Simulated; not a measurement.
```xyz
48
Lattice="3.2036 0.0000 0.0000 -1.6018 2.7744 0.0000 0.0000 0.0000 63.4937" Properties=species:S:1:pos:R:3 pbc="T T T"
B      0.0000     0.0000     0.0085
P      0.0000     0.0000     1.9958
B      0.0000     3.6992     2.6593
P      0.0000     3.6992     4.6245
B      0.0000     1.8496     5.2849
P      0.0000     1.8496     7.2734
B      0.0000     3.6992     7.9386
P      0.0000     3.6992     9.9256
B      0.0000     1.8496    10.5892
P      0.0000     1.8496    12.5543
B      0.0000     0.0000    13.2148
P      0.0000     0.0000    15.2031
B      0.0000     1.8496    15.8693
P      0.0000     1.8496    17.8549
B      0.0000     0.0000    18.5215
P      0.0000     0.0000    20.5075
B      0.0000     1.8496    21.1731
P      0.0000     1.8496    23.1603
B      0.0000     0.0000    23.8239
P      0.0000     0.0000    25.7890
B      0.0000     3.6992    26.4495
P      0.0000     3.6992    28.4379
B      0.0000     0.0000    29.1031
P      0.0000     0.0000    31.0902
B      0.0000     3.6992    31.7538
P      0.0000     3.6992    33.7189
B      0.0000     1.8496    34.3794
P      0.0000     1.8496    36.3676
B      0.0000     3.6992    37.0338
P      0.0000     3.6992    39.0194
B      0.0000     1.8496    39.6861
P      0.0000     1.8496    41.6721
B      0.0000     3.6992    42.3376
P      0.0000     3.6992    44.3249
B      0.0000     1.8496    44.9884
P      0.0000     1.8496    46.9536
B      0.0000     0.0000    47.6140
P      0.0000     0.0000    49.6025
B      0.0000     1.8496    50.2677
P      0.0000     1.8496    52.2547
B      0.0000     0.0000    52.9183
P      0.0000     0.0000    54.8835
B      0.0000     3.6992    55.5439
P      0.0000     3.6992    57.5322
B      0.0000     0.0000    58.1984
P      0.0000     0.0000    60.1840
B      0.0000     3.6992    60.8506
P      0.0000     3.6992    62.8366
```

The numbers are results of PBE (plane waves to 420 eV, PAW), not measurements. Scalar-relativistic, without spin–orbit coupling; PBE gaps are too small against experiment. Its k-point mesh 9×9×1, Fermi–Dirac width 0.01 eV.

Problem. Which polytype is this, and how does it compare with the cubic form?

Solution. BP 24R (hchhchhh), stacking ACBCBABABACACBCBCBABACAC, hexagonality 75 %, space group R3m (a stacking that need not occur in nature); +6.7 meV/atom against 3C, layer spacing over a = 0.8258 (ideal 0.8165).
